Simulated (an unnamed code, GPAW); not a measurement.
An unnamed-code input for a self-consistent single point of NbRu₃ (P6_3/mmc, 8 atoms in the cell) (DFT, LDA (PW92), plane waves, PAW files made with PBE):

Unnamed-code input:
```yaml
# NbRu3
crystal:
  lattice:
    - [5.56044000, 0.00000000, 0.00000000]
    - [-2.78022000, 4.81548200, 0.00000000]
    - [0.00000000, 0.00000000, 4.38106000]
  atoms:
    - { symbol: Nb, position: [0.33333300, 0.66666700, 0.75000000] }
    - { symbol: Nb, position: [0.66666700, 0.33333300, 0.25000000] }
    - { symbol: Ru, position: [0.16472500, 0.32945000, 0.25000000] }
    - { symbol: Ru, position: [0.83527500, 0.67055000, 0.75000000] }
    - { symbol: Ru, position: [0.83527500, 0.16472500, 0.75000000] }
    - { symbol: Ru, position: [0.16472500, 0.83527500, 0.25000000] }
    - { symbol: Ru, position: [0.67055000, 0.83527500, 0.25000000] }
    - { symbol: Ru, position: [0.32945000, 0.16472500, 0.75000000] }
kpoints:
  mp_grid: { grid: [4, 4, 5] }
hamiltonian:
  xc: lda
  pseudopotentials: { paw: { folder: ./paw }, kind: paw }
scf:
  occupations: { method: fermi_dirac, width: 0.0073 Ry }
output:
  forces: true
  eigenvalues: true
  stress: true
```

Problem. Give the GPAW input for the same structure, mesh, smearing and functional.

Solution. One input that does it (others would too):

```python
from ase import Atoms
from ase.units import GPa
from gpaw import GPAW

atoms = Atoms(['Nb', 'Nb', 'Ru', 'Ru', 'Ru', 'Ru', 'Ru', 'Ru'],
              cell=[[5.560440, 0.000000, 0.000000],
                    [-2.780220, 4.815482, 0.000000],
                    [0.000000, 0.000000, 4.381060]],
              scaled_positions=[[0.333333, 0.666667, 0.750000],
                                [0.666667, 0.333333, 0.250000],
                                [0.164725, 0.329450, 0.250000],
                                [0.835275, 0.670550, 0.750000],
                                [0.835275, 0.164725, 0.750000],
                                [0.164725, 0.835275, 0.250000],
                                [0.670550, 0.835275, 0.250000],
                                [0.329450, 0.164725, 0.750000]],
              pbc=True)

calc = GPAW(mode={'name': 'pw', 'ecut': 600},
            xc='LDA',
            kpts={'size': (4, 4, 5), 'gamma': True},
            occupations={'name': 'fermi-dirac', 'width': 0.1},
            nbands=-16,
            convergence={'forces': 0.001},
            symmetry={'symmorphic': False, 'tolerance': 0.0005},
            maxiter=150)

atoms.calc = calc

energy = atoms.get_potential_energy()
print('Energy (eV):', round(energy, 6))
forces = atoms.get_forces()
print('Forces (eV/Ang):')
print(forces.round(5))
stress = atoms.get_stress()
print('Stress (GPa, Voigt):', (stress / GPa).round(4))
```

Basis settings and potentials, where a program has them, do not carry over. This input uses DFT LDA (Perdew-Wang 92), plane waves, GPAW PAW datasets LDA (gpaw-data 1.0.1). LDA parametrisations can differ slightly between programs. The width in Ry is rounded to four decimals.

The starting cell comes from a database of computed structures (which also holds hypothetical and non-ambient phases and stackings), without a prior relaxation at this level.
